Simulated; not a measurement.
Levels about the gap of amorphous Ge24N32 (56 atoms in a cell of 735 Å³, 4.95 g/cm³; zone centre alone, so wide bands show as single levels with stretches between that a denser mesh fills), at the geometry that PBE relaxed, where it gives -0.1 GPa on a denser mesh. The participation number counts the atoms over which a state spreads; weights are charges in smoothed Voronoi cells. The levels come from a single point, so bond lengths are those of that geometry. Method of the levels: PBE, scalar-relativistic without spin-orbit coupling. Sampling: the zone centre alone; Fermi-Dirac width 0.02 eV; no spin polarisation.

A CHGNet melt-quench gave the starting glass, which DFT then relaxed. N atoms were pushed apart under 1.9 Å during the dynamics, to hinder bonds among them. The hot cell started wider than the set density and was brought back towards it in steps. It is the lowest in DFT energy of 2 quenches. It is a model cell: composition and starting density were chosen by hand, and all elements were melted together. No dispersion term was used. Its density started from a set value of 4.56 and ended at 4.95 g/cm³. The simulated quench (nominally 69 K/ps over its main leg) is rapid and tends to freeze in more defects than a deposited or slowly cooled glass has. One small periodic cell is one sample of the glass; other quenches scatter about these values. The volume was free in the relaxation, at fixed shape. Stress components on the final sampling reach 5.0 GPa. On a 2×2×2 Γ-centred mesh force components of up to 0.25 eV/Å stay, since the relaxation ran on the zone centre alone.

```tsv
E - E(highest filled), eV	filling	participation number	largest on	weight N	weight Ge
-0.97	filled	17.9	N, 3 neighbours	0.86	0.14
-0.89	filled	17.6	N, 3 neighbours	0.84	0.16
-0.78	filled	19.4	N, 3 neighbours	0.77	0.23
-0.47	filled	6.4	N, 3 neighbours	0.90	0.10
-0.34	filled	11.9	N, 3 neighbours	0.77	0.23
-0.15	filled	6.8	N, 3 neighbours	0.84	0.16
0.00	filled	8.8	Ge, 3 neighbours	0.61	0.39
0.70	empty	39.8	Ge, 4 neighbours	0.53	0.47
1.86	empty	25.8	Ge, 4 neighbours	0.53	0.47
2.09	empty	25.1	Ge, 4 neighbours	0.53	0.47
2.21	empty	24.9	Ge, 4 neighbours	0.52	0.48
2.48	empty	28.6	Ge, 4 neighbours	0.51	0.49
2.60	empty	28.6	N, 3 neighbours	0.53	0.47
2.72	empty	37.8	Ge, 4 neighbours	0.53	0.47
```

Most localised among these is the filled level at -0.47 eV, on a N atom, which has 3 neighbours (Ge 1.85 Å, Ge 1.85 Å, Ge 1.87 Å).
